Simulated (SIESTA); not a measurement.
Worked example: self-consistent single point of KCdF₃ (Pm-3m, 5 atoms in the cell) in SIESTA.

Method: SIESTA with GGA PBEsol with spin-orbit coupling, numerical atomic orbitals DZP, PseudoDojo PBEsol fully relativistic norm-conserving potentials (rewritten from UPF to PSML).

```yaml
crystal:
  lattice:
    - [4.38209, 0.00000, 0.00000]
    - [0.00000, 4.38209, 0.00000]
    - [0.00000, 0.00000, 4.38209]
  atoms:
    - { symbol: K, position: [0.00000, 0.00000, 0.00000] }
    - { symbol: Cd, position: [0.50000, 0.50000, 0.50000] }
    - { symbol: F, position: [0.00000, 0.50000, 0.50000] }
    - { symbol: F, position: [0.50000, 0.00000, 0.50000] }
    - { symbol: F, position: [0.50000, 0.50000, 0.00000] }
```

Reference input (self-consistent single point, DFT, GGA PBEsol, numerical atomic orbitals DZP, PseudoDojo PBEsol standard norm-conserving potentials (rewritten from UPF to PSML)): XC.functional = GGA; XC.authors = PBEsol; potentials = PseudoDojo PBEsol standard; PAO.BasisSize = DZP; PAO.EnergyShift = 0.01 Ry; MeshCutoff = 300 Ry; kgrid.MonkhorstPack = 6 6 6; OccupationFunction = FD; ElectronicTemperature = 0.05 eV; MaxSCFIterations = 150; SCF.Mixer.Method = Pulay; SCF.Mixer.Weight = 0.1. This run's input differs from it in these lines:

```diff
@@ -1,2 +1,2 @@
-# files in the folder: K.psml Cd.psml F.psml (PseudoDojo PBEsol standard)
+# files in the folder: K.psml Cd.psml F.psml (PseudoDojo PBEsol fully relativistic)
 SystemName  KCdF3
@@ -38,2 +38,10 @@
 ElectronicTemperature        0.05 eV
+Spin                         spin-orbit
+%block DM.InitSpin
+  1 0.00 0.00 0.00
+  2 0.00 0.00 0.00
+  3 0.00 0.00 0.00
+  4 0.00 0.00 0.00
+  5 0.00 0.00 0.00
+%endblock DM.InitSpin
```

The program printed (abridged):

```
        iscf     Eharris(eV)        E_KS(eV)     FreeEng(eV)     dDmax    Ef(eV) dHmax(eV)
   scf:    1    -7573.784601    -7575.617443    -7575.617443  0.774374 -4.336818 10.926712
     spin moment: {S} , |S| = {   -0.00000    0.00000   -0.00000 }     0.00000
   scf:    2    -7578.274286    -7577.000184    -7577.000184  0.056940 -4.545338  8.469148
     spin moment: {S} , |S| = {   -0.00000   -0.00000    0.00000 }     0.00000
   scf:    3    -7579.372179    -7578.737086    -7578.737086  0.168040 -4.956597  0.960851
     spin moment: {S} , |S| = {   -0.00000   -0.00000   -0.00000 }     0.00000
   [... lines left out ...]
     spin moment: {S} , |S| = {   -0.00000   -0.00000   -0.00000 }     0.00000
   scf:    9    -7578.793720    -7578.793562    -7578.793562  0.001470 -5.291444  0.063723
     spin moment: {S} , |S| = {   -0.00000   -0.00000   -0.00000 }     0.00000
   scf:   10    -7578.793405    -7578.793626    -7578.793626  0.001513 -5.259420  0.000351
     spin moment: {S} , |S| = {   -0.00000   -0.00000    0.00000 }     0.00000
   scf:   11    -7578.793628    -7578.793626    -7578.793626  0.000009 -5.259565  0.000017
     spin moment: {S} , |S| = {   -0.00000    0.00000   -0.00000 }     0.00000
SCF Convergence by DM+H criterion
max |DM_out - DM_in|         :     0.0000088912
max |H_out - H_in|      (eV) :     0.0000167731
SCF cycle converged after 11 iterations

Using DM_out to compute the final energy and forces

siesta: E_KS(eV) =            -7578.7936

siesta: E_KS - E_eggbox =     -7578.7936

siesta: Atomic forces (eV/Ang):
     1    0.000000   -0.000000    0.000000
     2   -0.000000   -0.000000    0.000000
     3    0.000000    0.000000    0.000000
     4    0.000000   -0.000000    0.000000
     5    0.000000    0.000000   -0.000000
   Tot    0.000000   -0.000000   -0.000000
   Max    0.000000
   Res    0.000000    sqrt( Sum f_i^2 / 3N )
   Max    0.000000    constrained

Stress tensor Voigt[x,y,z,yz,xz,xy] (kbar):       13.63       13.63       13.63       -0.00       -0.00        0.00
   [... lines left out ...]
siesta: FreeEng =     -7578.793626
siesta: Cell volume =         84.148016 Ang**3
siesta:         -13.63469288        -13.63469288  kBar
   [... lines left out ...]
     2     0.812326   19.187674    0.000000   -0.000000    0.000000    0.000000  Cd
     3    -0.403130    7.403130    0.000000    0.000000   -0.000000   -0.000000  F
     4    -0.403130    7.403130    0.000000    0.000000   -0.000000   -0.000000  F
     5    -0.403130    7.403130    0.000000   -0.000000    0.000000    0.000000  F
 Total     0.000000                0.000000   -0.000000    0.000000    0.000000
```

The run converged in 11 iterations. Against the reference run the pressure goes from -1.15 to -1.36 GPa and the gap on the mesh goes from 2.894 to 2.875 eV. The potentials changed along with the spin-orbit coupling, so these shifts can't be put down to the coupling alone. The full log also holds: “initDM: WARNING: atom 2 has a closed-shell and cannot be polarized”.

The starting cell comes from a database of computed structures (which also holds hypothetical and non-ambient phases and stackings), without a prior relaxation at this level. Values carry the incompleteness of an atom-centred basis. The basis of the alkali or alkaline-earth atoms may lack their empty d shell, which can raise the gap.

Cost on one core of a shared machine: roughly 50 s.
